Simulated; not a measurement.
Starting structure for a constructed model of the (110) surface of bcc W, a pseudomorphic layer of Ag in the host's stacking (bottom of the slab: a bare face, its two planes held).

```yaml
crystal:
  lattice:
    - [2.75768, 0.00000, 0.00000]
    - [-0.91923, 2.59996, 0.00000]
    - [0.00000, 0.00000, 30.50000]
  atoms:
    - { symbol: W, position: [0.50000, 0.50000, 0.27012] }
    - { symbol: W, position: [0.00000, 0.00000, 0.34395] }
    - { symbol: W, position: [0.50000, 0.50000, 0.41777] }
    - { symbol: W, position: [0.00000, 0.00000, 0.49160] }
    - { symbol: W, position: [0.50000, 0.50000, 0.56542] }
    - { symbol: W, position: [0.00000, 0.00000, 0.63924] }
    - { symbol: Ag, position: [0.50000, 0.50000, 0.72988] }
```

Method: PBE (plane waves to 420 eV, PAW).

Set-up: 7 atoms, 14.0 Å thick at the start with caps and adatoms; mesh 14x14x1; 0.1 eV smearing; dipole correction on; 2 atoms held, the rest relaxed; held to the start's symmetry, so lower structures may exist; no spin, no spin-orbit, no U. Held atoms (counted from 1): 1, 2.

**Question.** Which atoms move most when this structure relaxes, how far, and what energy is gained?

**Answer.** the energy falls by 0.17 eV. It is one candidate, not shown to be the stable structure of the face. Moves over a fifth of the largest (Å, atoms counted from 1):

```tsv
atom	Δx	Δy	Δz
Ag7	0.00	0.00	-0.41
```

Path of the relaxation:

```csv
step,E − E_final (eV),largest force component (eV/Å)
1,0.173,0.703
2,0.039,0.351
3,0.003,0.116
4,0.000,0.009
5,0.000,0.009
```
